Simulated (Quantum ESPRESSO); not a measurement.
Quantum ESPRESSO run on Na (P6_3/mmc, 4 atoms in the cell): zone-centre phonon calculation.

Computed with LDA (PZ), GBRV 1.5 ultrasoft (LDA) pseudopotentials (plane waves; Quantum ESPRESSO).

```yaml
crystal:
  lattice:
    - [4.61321, 0.00000, 0.00000]
    - [-2.30660, 3.99516, 0.00000]
    - [0.00000, 0.00000, 8.66013]
  atoms:
    - { symbol: Na, position: [0.66667, 0.33333, 0.75000] }
    - { symbol: Na, position: [0.33333, 0.66667, 0.25000] }
    - { symbol: Na, position: [0.00000, 0.00000, 0.00000] }
    - { symbol: Na, position: [0.00000, 0.00000, 0.50000] }
```

Reference input (self-consistent single point, DFT, PBE, plane waves, SSSP 1.1.2 precision (PBE) pseudopotentials): ecutwfc = 75 Ry; occupations = smearing; smearing = fd; degauss = 0.0073499 Ry; potentials = {Na: Na_ONCV_PBE-1.0.oncvpsp.upf}; K_POINTS = automatic 6 6 3 0 0 0; conv_thr = 1e-09 Ry; mixing_beta = 0.4. This run's input differs from it in these lines:

```diff
@@ -11,3 +11,4 @@
  ntyp = 1,
- ecutwfc = 75,
+ ecutwfc = 40,
+ ecutrho = 200,
  occupations = 'smearing',
@@ -21,3 +22,3 @@
 ATOMIC_SPECIES
-Na    22.9898  Na_ONCV_PBE-1.0.oncvpsp.upf
+Na    22.9898  na_lda_v1.5.uspp.F.UPF
 CELL_PARAMETERS {angstrom}
```

Step 2 (ph.x):

```fortran
phonons at the zone centre
&INPUTPH
 outdir = './tmp/',
 tr2_ph = 1.0d-14,
 fildyn = 'dyn.G',
/
0.0 0.0 0.0
```

Step 3 (dynmat.x):

```fortran
&INPUT
 fildyn = 'dyn.G',
 asr = 'simple',
/
```

Log, with long lists cut:

Output of step 1:

```
     Self-consistent Calculation

     iteration #  1     ecut=    40.00 Ry     beta= 0.40

     Threshold (ethr) on eigenvalues was too large:
     Diagonalizing with lowered threshold

     total energy              =    -380.48920504 Ry
     estimated scf accuracy    <       0.00366567 Ry

     iteration #  2     ecut=    40.00 Ry     beta= 0.40

     total energy              =    -380.48908076 Ry
     estimated scf accuracy    <       0.00097114 Ry

     iteration #  3     ecut=    40.00 Ry     beta= 0.40

     total energy              =    -380.48915007 Ry
     estimated scf accuracy    <       0.00008859 Ry

   [... 4 blocks of this kind left out ...]

     iteration #  8     ecut=    40.00 Ry     beta= 0.40

     total energy              =    -380.48915974 Ry
     estimated scf accuracy    <          1.5E-09 Ry

     iteration #  9     ecut=    40.00 Ry     beta= 0.40
     End of self-consistent calculation

     the Fermi energy is     1.1510 ev

!    total energy              =    -380.48915974 Ry
     estimated scf accuracy    <          2.5E-11 Ry
     smearing contrib. (-TS)   =      -0.00411441 Ry
     internal energy E=F+TS    =    -380.48504533 Ry

     convergence has been achieved in   9 iterations

     Forces acting on atoms (cartesian axes, Ry/au):

     atom    1 type  1   force =     0.00000000   -0.00000000    0.00000000
   [... zero for the other atoms too ...]

     Total force =     0.000000     Total SCF correction =     0.000000

          total   stress  (Ry/bohr**3)                   (kbar)     P=       -5.86
  -0.00006785  -0.00000000   0.00000000           -9.98       -0.00        0.00
  -0.00000000  -0.00006785   0.00000000           -0.00       -9.98        0.00
  -0.00000000   0.00000000   0.00001618           -0.00        0.00        2.38

   JOB DONE.
```

Output of step 2:

```
     Reading xml data from directory:

     ./tmp/pwscf.save/

     G-vector sticks info
     --------------------
     sticks:   dense  smooth     PW     G-vecs:    dense   smooth      PW
     Sum        1039     847    253                51451    36947    5783

     Reading collected, re-writing distributed wavefunctions in ./tmp/

     Number and degeneracy of irreps per q-point
       N         xq(1)         xq(2)         xq(3)   N irreps
       1   0.000000000   0.000000000   0.000000000       8
        1   2   1   1   1   2   2   2

     Calculation of q =    0.0000000   0.0000000   0.0000000

Possibly too few bands at point   14   0.33333   0.57735   0.17757

     phonons at the zone centre

     bravais-lattice index     =            0
   [... lines left out ...]
     There are    8 irreducible representations

     Representation     1      1 modes -  To be done

     Representation     2      2 modes -  To be done

     Representation     3      1 modes -  To be done

     Representation     4      1 modes -  To be done

     Representation     5      1 modes -  To be done

     Representation     6      2 modes -  To be done

     Representation     7      2 modes -  To be done

     Representation     8      2 modes -  To be done

     Alpha used in Ewald sum =   1.9000
     Representation #   1 mode #   1

     Self-consistent Calculation

      iter #   1   av.it.:   4.5
      thresh= 1.000E-02 alpha_mix =  0.700 |ddv_scf|^2 =  3.647E-05

      iter #   2   av.it.:   7.2
      thresh= 6.039E-04 alpha_mix =  0.700 |ddv_scf|^2 =  1.117E-04

   [... 5 blocks of this kind left out ...]

      iter #   8   av.it.:   8.2
      thresh= 1.792E-08 alpha_mix =  0.700 |ddv_scf|^2 =  1.616E-15
     End of self-consistent calculation

     Convergence has been achieved

     Representation #   2 modes #   2   3

     Self-consistent Calculation

      iter #   1   av.it.:   4.7
      thresh= 1.000E-02 alpha_mix =  0.700 |ddv_scf|^2 =  5.216E-07

      iter #   2   av.it.:   8.2
      thresh= 7.222E-05 alpha_mix =  0.700 |ddv_scf|^2 =  2.645E-09

   [... 2 blocks of this kind left out ...]

      iter #   5   av.it.:   8.6
      thresh= 6.677E-08 alpha_mix =  0.700 |ddv_scf|^2 =  4.753E-16

     End of self-consistent calculation

     Convergence has been achieved

   [... 5 blocks of this kind left out ...]

     Representation #   8 modes #  11  12

     Self-consistent Calculation

      iter #   1   av.it.:   4.3
      thresh= 1.000E-02 alpha_mix =  0.700 |ddv_scf|^2 =  4.876E-07

      iter #   2   av.it.:   8.0
   [... lines left out ...]

     Mode symmetry, D_6h(6/mmm) point group:

     freq (   1-   2) =          9.6  [cm-1]   --> E_1u            I
     freq (   3-   3) =         12.2  [cm-1]   --> A_2u            I
     freq (   4-   5) =         78.9  [cm-1]   --> E_2g            R
     freq (   6-   7) =         84.6  [cm-1]   --> E_2u
     freq (   8-   8) =         88.7  [cm-1]   --> B_1g
     freq (   9-   9) =         98.2  [cm-1]   --> B_2u
     freq (  10-  11) =        110.7  [cm-1]   --> E_1u            I
     freq (  12-  12) =        136.7  [cm-1]   --> A_2u            I
   JOB DONE.
```

Output of step 3:

```
     diagonalizing the dynamical matrix ...

 q =      0.00000000     0.00000000     0.00000000
 **************************************************************************
     freq (    1) =      -0.000000 [THz] =      -0.000001 [cm-1]
 (  0.192901   0.000000     0.457245   0.000000     0.060961   0.000000   )
 (  0.192901   0.000000     0.457245   0.000000     0.060961   0.000000   )
 (  0.192901   0.000000     0.457245   0.000000     0.060961   0.000000   )
 (  0.192901   0.000000     0.457245   0.000000     0.060961   0.000000   )
     freq (    2) =       0.000000 [THz] =       0.000001 [cm-1]
 (  0.343542   0.000000    -0.098305   0.000000    -0.349735   0.000000   )
 (  0.343542   0.000000    -0.098305   0.000000    -0.349735   0.000000   )
   [... lines left out ...]
 (  0.389447   0.000000     0.313577   0.000000    -0.000000   0.000000   )
     freq (   12) =       4.082647 [THz] =     136.182457 [cm-1]
 ( -0.000000   0.000000     0.000000   0.000000    -0.500000   0.000000   )
 ( -0.000000   0.000000     0.000000   0.000000    -0.500000   0.000000   )
 (  0.000000   0.000000    -0.000000   0.000000     0.500000   0.000000   )
 (  0.000000   0.000000    -0.000000   0.000000     0.500000   0.000000   )
 **************************************************************************
```

The run converged in 9 iterations. 

Summary of the result:
- Free energy E − TS: -5176.8187 eV
- Fermi level (on the code's own zero): 1.15 eV
- Pressure: -0.59 GPa
- Zone-centre frequencies (cm⁻¹; negative means imaginary): 0, 0, 0, 79, 79, 84, 84, 88, 97, 110, 110, 136

The starting cell comes from a database of computed structures (which also holds hypothetical and non-ambient phases and stackings), without a prior relaxation at this level.
